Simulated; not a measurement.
Si (diamond structure), cut as sphere centred on an atom, 35 atoms under the ending, 1.11 nm across, F-ended

Calculation: PBE (plane waves to 420 eV, PAW).

k-points: zone centre alone; occupations: Fermi-Dirac, 0.020 eV; spin polarisation not allowed. Spin-orbit coupling is left out.

 The relaxation kept the symmetry of its start, so a lower minimum of less symmetry isn't excluded.

Levels round the gap, from the highest filled one. The participation number counts the atoms that a level spreads over, the last column its weight on the outer atoms and the ending.

```json
[
 {"level": "filled, level 189", "E (eV)": "?", "participation number": "48", "weight": "0.93"},
 {"level": "filled, level 190", "E (eV)": "-0.30", "participation number": "37", "weight": "1.00"},
 {"level": "filled, level 191", "E (eV)": "-0.26", "participation number": "40", "weight": "0.84"},
 {"level": "filled, level 192", "E (eV)": "-0.26", "participation number": "40", "weight": "0.84"},
 {"level": "filled, level 193", "E (eV)": "-0.26", "participation number": "40", "weight": "0.84"},
 {"level": "filled, level 194", "E (eV)": "0.00", "participation number": "39", "weight": "1.00"},
 {"level": "filled, level 195", "E (eV)": "0.00", "participation number": "39", "weight": "1.00"},
 {"level": "filled, level 196", "E (eV)": "0.00", "participation number": "39", "weight": "1.00"},
 {"level": "empty, level 197", "E (eV)": "?", "participation number": "44", "weight": "0.81"},
 {"level": "empty, level 198", "E (eV)": "2.46", "participation number": "48", "weight": "0.88"},
 {"level": "empty, level 199", "E (eV)": "2.46", "participation number": "48", "weight": "0.88"},
 {"level": "empty, level 200", "E (eV)": "2.46", "participation number": "48", "weight": "0.88"},
 {"level": "empty, level 201", "E (eV)": "2.85", "participation number": "45", "weight": "0.82"},
 {"level": "empty, level 202", "E (eV)": "2.85", "participation number": "45", "weight": "0.82"},
 {"level": "empty, level 203", "E (eV)": "2.85", "participation number": "45", "weight": "0.82"},
 {"level": "empty, level 204", "E (eV)": "?", "participation number": "50", "weight": "0.89"}
]
```

Question: Some entries are withheld; supply them.

Answer: 
- empty, level 197, E (eV): 1.64
- empty, level 204, E (eV): 2.87
- filled, level 189, E (eV): -0.74
